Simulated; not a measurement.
```
CELL_PARAMETERS angstrom
      0.00000     2.11144     2.11144
      2.11144     0.00000     2.11144
      2.11144     2.11144     0.00000
ATOMIC_POSITIONS crystal
  Ti 0.00000 0.00000 0.00000
  N  0.50000 0.50000 0.50000
```

The numbers are results of PBEsol, DFPT electron-phonon coupling, linearised Boltzmann equation (plane waves, PAW, scalar-relativistic), not measurements. Condition of this run: hydrostatic pressure -4 GPa (the target of the relaxation). Cell: relaxed with this functional, without spin-orbit coupling, then loaded as said.

Q: What phonon-limited resistivity does this give at 300 K?

A: 15.1 μΩ·cm.

Q: And the electrons' mean free path at that temperature?

A: 4.1 nm, weighted by the current that each state carries. Wires not much wider than this gain resistivity from their walls.

A metal at this level (no band gap). Only scattering by harmonic phonons is included (no impurities, grain boundaries, electron-electron scattering or thermal expansion). Spin-orbit coupling is left out. Halving the electron mesh (36x36x36) moves the resistivity by up to 1 % at 300 K, the mean free path by up to 3 %. Smearing 0.20 eV; phonons on a 6x6x6 q mesh, which this run doesn't test.
